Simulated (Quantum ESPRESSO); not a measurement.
**Convergence test for TiAl (P1, 2 atoms in the cell)**

```yaml
crystal:
  lattice:
    - [2.81075, 0.00000, 0.00000]
    - [0.00000, 2.81075, 0.00000]
    - [0.00000, 0.00000, 4.06642]
  atoms:
    - { symbol: Ti, position: [0.51689, 0.51392, 0.50897] }
    - { symbol: Al, position: [0.98311, 0.98608, 0.99103] }
```

Level of theory: LDA (PZ), GBRV 1.5 ultrasoft (LDA) pseudopotentials (plane waves; Quantum ESPRESSO).

The starting cell comes from a database of computed structures (which also holds hypothetical and non-ambient phases and stackings), without a prior relaxation at this level. Its atoms were displaced at random from the sites of space group no. 123. Spin polarisation is off. In the base run, with a pressure of about -5 GPa the cell is away from its equilibrium volume at this level.

Held fixed: ecutwfc = 50 Ry; ecutrho = 400 Ry; occupations = smearing; smearing = cold; degauss = 0.0073499 Ry; potentials = {Ti: ti_lda_v1.4.uspp.F.UPF, Al: al_lda_v1.uspp.F.UPF}; conv_thr = 1e-10 Ry; mixing_beta = 0.7.

The unshifted k-point mesh was refined from 1×1×1 (run 1) to 23×23×16 (run 15); energies are per atom, relative to the last run.

| run | ΔF (meV/atom) | pressure (GPa) | largest force (eV/Å) | k-points | plane waves |
|---|---|---|---|---|---|
| 1 | -1600.6 | -6.14 | 1.036 | 1 | 1277 |
| 2 | -217.1 | -7.61 | 0.374 | 8 | 1320 |
| 3 | 9.2 | -6.64 | 0.613 | 10 | 1306 |
| 4 | 40.6 | -5.03 | 0.612 | 26 | 1310 |
| 5 | 32.2 | -4.73 | 0.673 | 38 | 1309 |
| 6 | 29.7 | -4.94 | 0.618 | 51 | 1312 |
| 7 | 3.7 | -5.02 | 0.663 | 123 | 1307 |
| 8 | 3.0 | -5.11 | 0.657 | 196 | 1320 |
| 9 | 2.2 | -5.02 | 0.646 | 284 | 1314 |
| 10 | -0.84 | -5.11 | 0.661 | 485 | 1313 |
| 11 | -0.64 | -5.13 | 0.660 | 580 | 1320 |
| 12 | 0.76 | -5.12 | 0.648 | 761 | 1316 |
| 13 | -0.16 | -5.13 | 0.657 | 1238 | 1314 |
| 14 | 0.01 | -5.11 | 0.652 | 2108 | 1320 |
| 15 | 0.00 | -5.11 | 0.653 | 4233 | 1320 |
